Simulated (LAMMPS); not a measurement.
Simulation of a free-standing liquid film of SiC, 896 atoms, at 2900 K.

Computed with classical MD, pair style edip/multi, file SiC.edip (LAMMPS).

```csv
z (Å),"number density (Å⁻³), Si","number density (Å⁻³), C"
-22.79,0.0000,0.0000
-21.79,0.0001,0.0000
-20.79,0.0006,0.0002
-19.79,0.0027,0.0009
-18.79,0.0076,0.0034
-17.78,0.0149,0.0093
-16.78,0.0253,0.0182
-15.78,0.0323,0.0274
-14.78,0.0353,0.0324
-13.78,0.0355,0.0352
-12.77,0.0352,0.0343
-11.77,0.0342,0.0348
-10.77,0.0348,0.0338
-9.770,0.0349,0.0337
-8.770,0.0349,0.0331
-7.770,0.0357,0.0330
-6.760,0.0344,0.0329
-5.760,0.0349,0.0324
-4.760,0.0355,0.0326
-3.760,0.0347,0.0332
-2.760,0.0348,0.0321
-1.750,0.0347,0.0341
-0.7500,0.0344,0.0333
0.2500,0.0336,0.0329
1.250,0.0346,0.0325
2.250,0.0352,0.0329
3.260,0.0340,0.0334
4.260,0.0324,0.0356
5.260,0.0337,0.0356
6.260,0.0319,0.0379
7.260,0.0329,0.0405
8.270,0.0311,0.0418
9.270,0.0314,0.0421
10.27,0.0321,0.0394
11.27,0.0326,0.0392
12.27,0.0345,0.0379
13.28,0.0334,0.0381
14.28,0.0348,0.0362
15.28,0.0301,0.0291
16.28,0.0207,0.0162
17.28,0.0106,0.0073
18.29,0.0038,0.0025
19.29,0.0010,0.0005
20.29,0.0001,0.0001
21.29,0.0000,0.0000
```

Main features:
- number density, averaged over the inner part of the film: 0.0687 Å⁻³
- the two sides of a free film should be alike on average, so the carbon-rich region on one side only (z from about 4 to 14 Å) shows that the 100 ps run was too short for a converged average profile; the film started from evenly mixed zincblende, so this region formed during the run, and the profile alone can't tell a slow fluctuation from the model's carbon clustering

Caution: at ambient pressure real SiC sublimes or decomposes before or as it melts, so this liquid is the model's.
